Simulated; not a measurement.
Step 2 of the relaxation of O vacancy + O vacancy in rock-salt MgO, charge +2: positions (Å) and forces (eV/Å). Method: PBE, PAW (plane waves to 420 eV). 2×2×2 shifted k-points, no spin polarisation. The relaxation began from the geometry relaxed at the charge before, with small random moves.

```
62
Lattice="8.5072 0.0000 0.0000 0.0000 8.5072 0.0000 0.0000 0.0000 8.5072" Properties=species:S:1:pos:R:3:forces:R:3 pbc="T T T"
Mg     0.0053    -0.0463    -0.0523   -0.1204   -0.3362   -0.2982
Mg    -0.0014     2.1848     2.1889   -0.0299    0.0967    0.1448
Mg     2.2104     0.0128     2.0937    0.3477   -0.0915    0.2504
Mg     2.2096     2.1026    -0.0006    0.3100    0.0921    0.0914
O      2.1350    -0.0169    -0.0053   -0.3155    0.2854    0.1134
O      2.1150     2.1055     2.1270   -0.1427   -0.0948   -0.1797
Mg     0.0097    -0.0196     4.3706   -0.0974   -0.0865    0.1436
Mg    -0.0055     2.1376     6.2870    0.0171    0.0347   -0.3817
Mg     2.1242    -0.0186     6.3859    0.3244   -0.0693   -0.0613
Mg     2.1299     2.1080     4.2730    0.2271    0.1513   -0.2495
O      0.0082     0.0130     6.4076   -0.0841    0.1652    0.0766
O     -0.0110     2.1029     4.2132    0.0768   -0.2661    0.2491
O      2.0917    -0.0024     4.2390   -0.2088    0.0120   -0.2059
O      2.0996     2.1264     6.3893   -0.2742   -0.1699    0.2852
Mg    -0.0051     4.3373     0.0028    0.0445    0.3339   -0.1673
Mg    -0.0109     6.2695     2.1233    0.0424   -0.3420    0.2344
Mg     2.1414     4.2363     2.1221    0.1660    0.0321    0.1378
Mg     2.1199     6.3838     0.0051    0.3703   -0.1664   -0.1193
O     -0.0146     4.1991     2.1063    0.0886    0.2948   -0.2271
O      0.0073     6.4106     0.0319   -0.1039   -0.1006    0.0589
O      2.1133     4.2179     0.0166   -0.4258   -0.1405   -0.0704
O      2.0964     6.4117     2.1182   -0.2901    0.0445    0.0053
Mg    -0.0080     4.2440     4.2457    0.0281    0.1490    0.1391
Mg     0.0017     6.3611     6.3741    0.0212   -0.0964   -0.0466
Mg     2.1318     4.2368     6.3725    0.0745    0.1954    0.0167
Mg     2.1337     6.3727     4.2504    0.0254   -0.0592   -0.0031
O     -0.0029     4.2272     6.3915   -0.0257   -0.1542    0.2972
O     -0.0100     6.3826     4.2399    0.0408    0.2359   -0.2358
O      2.1136     4.2442     4.2438   -0.1221   -0.0730   -0.0330
O      2.1098     6.3589     6.3764   -0.1137    0.1410    0.0923
Mg     4.2517    -0.0215    -0.0082    0.0484   -0.1831   -0.2008
Mg     4.2559     2.1225     2.1380   -0.0090    0.1868    0.1844
Mg     6.2947    -0.0029     2.1229   -0.3378    0.0626   -0.0791
Mg     6.2933     2.0973    -0.0104   -0.2950    0.0566    0.1759
O      4.2511    -0.0012     2.1217    0.0363    0.0025   -0.0116
O      4.2518     2.1124     0.0023    0.0307   -0.0181   -0.0143
O      6.3664    -0.0143    -0.0048    0.3617    0.2231    0.1743
O      6.3845     2.1218     2.1453    0.1559   -0.2440   -0.3536
Mg     4.2610    -0.0132     4.2498   -0.1413    0.0390    0.1935
Mg     4.2462     2.1208     6.3821    0.0634   -0.0236   -0.2272
Mg     6.3771    -0.0291     6.3805   -0.2827    0.0679    0.0392
Mg     6.3778     2.1146     4.2683   -0.2841    0.1259   -0.1526
O      4.2438    -0.0051     6.3756    0.0470    0.0475   -0.0244
O      4.2556     2.1124     4.2580   -0.0412   -0.0536    0.0455
O      6.3963    -0.0212     4.2293    0.3851    0.1355   -0.0835
O      6.4099     2.1134     6.3824    0.1879   -0.0632    0.3505
Mg     4.2595     4.2422     0.0020   -0.1214    0.2246   -0.0324
Mg     4.2725     6.3796     2.1256   -0.1888   -0.2147   -0.0161
Mg     6.3649     4.2369     2.1288   -0.2117    0.0194    0.1234
Mg     6.3666     6.3631    -0.0145   -0.1920    0.1451    0.0529
O      4.2549     4.2493     2.1230   -0.0244   -0.0111   -0.0213
O      4.2518     6.3650     0.0022   -0.0500    0.0295    0.0468
O      6.3832     4.2450     0.0013    0.4521   -0.3964    0.0062
O      6.3967     6.3913     2.1142    0.3451    0.1824    0.0276
Mg     4.2480     4.2504     4.2575    0.0216   -0.0338   -0.0325
Mg     4.2459     6.3668     6.3751   -0.0577    0.0077    0.0632
Mg     6.3680     4.2537     6.3777   -0.0758    0.0156   -0.0769
Mg     6.3644     6.3725     4.2677    0.0020   -0.1118   -0.0803
O      4.2497     4.2454     6.3821    0.0175   -0.1268    0.0669
O      4.2493     6.3797     4.2481    0.0156    0.0507   -0.0488
O      6.3819     4.2585     4.2614    0.1421   -0.1249   -0.0818
O      6.3879     6.3812     6.3933    0.1494   -0.0349   -0.0714
```

The cell's energy here lies 0.17 eV above the relaxed end, reached after 5 steps.
